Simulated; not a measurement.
## Cd, pressure series

Take Cd in the hcp (Mg type) structure (space group P6_3/mmc, No. 194; a = 3.016 Å, c = 5.822 Å) as the base.

Cell and atoms are relaxed at each pressure.

Calculations: unnamed code, PBE, PAW, cutoff 420 eV, scalar-relativistic without spin-orbit coupling, earlier PAW set.

Two rows of this table had their results exchanged by mistake.

```
pressure          volume per atom (Å³)  shortest distance (Å)  band gap
----------------  --------------------  ---------------------  --------
pressure −2 GPa                  19.54                  2.934      zero
pressure −1 GPa                  23.59                  3.029      zero
pressure 0.3 GPa                 22.76                  3.012      zero
pressure 0.7 GPa                 22.53                  3.009      zero
pressure 1.5 GPa                 22.09                  3.015      zero
pressure 3 GPa                   21.44                  3.005      zero
pressure 5 GPa                   20.77                  2.980      zero
pressure 7.5 GPa                 20.10                  2.955      zero
pressure 10 GPa                  24.44                  3.046      zero
```

Which two?

The rows for pressure −2 GPa and pressure 10 GPa: the volume has to fall steadily with pressure, so 24.44 Å³ belongs to pressure −2 GPa and 19.54 Å³ to pressure 10 GPa.

Load acts through the strain it causes; cell and atoms are relaxed under it. Whether these cells are dynamically stable was not tested. Competing high-pressure phases were not computed. The k-mesh is 18×18×8, and the axes of hcp Cd are sensitive to it: the small rise of the shortest distance between 0.7 and 1.5 GPa may come from the mesh and shouldn't be read as a real effect.
